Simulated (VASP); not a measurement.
CdTe: energy against the displacement of an atom

CdTe (zinc blende, F-43m, 34.080 Å³/atom and stress up to 0.24 GPa in the relaxed cell, cube axes along x, y and z) under a displacement u of the Te atom at (1.621, 1.621, 1.621) Å, one of 2 in the cell, and of all its periodic images, along (1, 1, 1). PBEsol in VASP (plane waves, PAW), 480 eV, 8×8×8 Γ-centred mesh, Gaussian smearing 0.05 eV; the cell and the other atoms are held.

Here u stands for displacement and y for E less E0.

| displacement (Å) | E less E0 (meV/cell) |
|---|---|
| -0.070 | 12.1 |
| -0.040 | 3.8 |
| -0.020 | 0.9 |
| 0.000 | 0.0 |
| 0.020 | 0.9 |
| 0.040 | 3.4 |
| 0.070 | 10.1 |
| 0.180 | ? |

Question: Using a parabola, estimate the missing y at u = 0.180 from the other rows, showing the fit.

Answer: Least squares gives y = -0.01 - 11.30·u + 2266.7·u². Residuals (row less fit): 0.21, -0.27, -0.22, 0.01, 0.23, 0.24, -0.21; standard error 0.28 (degrees of freedom: 4). Twice the quadratic coefficient is the force constant of this zone-centre displacement, 4.5 ± 0.1 eV/Å². At the withheld row, y = -0.01 - 11.30 × 0.18 + 2266.7 × 0.18² = 71.40 meV/cell. The calculation gives 57.9 meV/cell, 13.50 meV/cell below the prediction (23.3 % of the range of y in the table). The row lies outside the fitted rows, so this is an extrapolation. From the scatter of the fitted rows alone, a prediction at this place has a standard error of 1.75 meV/cell, so the miss is 7.7 times that.

A polynomial of degree 3 through the 12 other runs of the series gives 56.6 there, so most of the miss is curvature that the fit leaves out. Spin-orbit coupling is left out, which can shift these values for the heavy elements here. Rows are the converged runs of the series near zero and its far end, less any whose ions stayed unrelaxed beside relaxed ones; series whose fitted rows scatter by over a few per cent of the range, as at a crossing or softening among them, aren't shown in this form. Most that stay on the fit to the last digits aren't either.
